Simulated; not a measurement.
# CdSe: energy against strain

CdSe (zinc blende, F-43m, 29.739 Å³/atom at rest) under an equal strain ε in the (111) plane with the normal axis free, as in a coherent film. PBE in a plane-wave DFT program (PAW, default set), 420 eV, 9×9×9 Γ-centred mesh, Fermi-Dirac smearing 0.05 eV; ions are relaxed within the symmetry of each cell.

Here s stands for strain and y for E less E0.

```csv
strain (%),E less E0 (meV/atom)
-2.50,?
-1.25,2.30
-0.83,1.01
-0.42,0.25
0.00,0.00
0.42,0.27
0.83,1.02
1.25,2.29
```

Fit y of the 7 rows that show it with a parabola. Least squares gives y = 0.001 + 0.0009·s + 1.4684·s². Residuals (row less fit): 0.006, -0.002, -0.010, -0.001, 0.010, 0.007, -0.006; standard error 0.009 (degrees of freedom: 4). Twice the quadratic coefficient over the volume, 2 × 1.4684 meV × 10⁴ × 0.1602 / 29.739 Å³, is twice the biaxial elastic modulus of this plane = 158 ± 0.6 GPa.

Predict the withheld y at s = -2.50 from the fit, and compare with the calculation.

y = 0.001 + 0.0009 × (-2.50) + 1.4684 × (-2.50)² = 9.176 meV/atom. The calculation gives 9.36 meV/atom, 0.184 meV/atom above the prediction (2.0 % of the range of y in the table). The row lies outside the fitted rows, so this is an extrapolation. From the scatter of the fitted rows alone, a prediction at this place has a standard error of 0.034 meV/atom, so the miss is 5.4 times that.

One order more, fitted to all 13 runs of the series, follows each within 0.01, so the miss is the next term of a smooth law. CdSe stands in this structure, whereas wurtzite is the usual form. Rows are the converged runs of the series near zero and its far end; series whose fitted rows scatter by over a few per cent of the range, as at a crossing or softening among them, aren't shown in this form. Most that stay on the fit to the last digits aren't either.
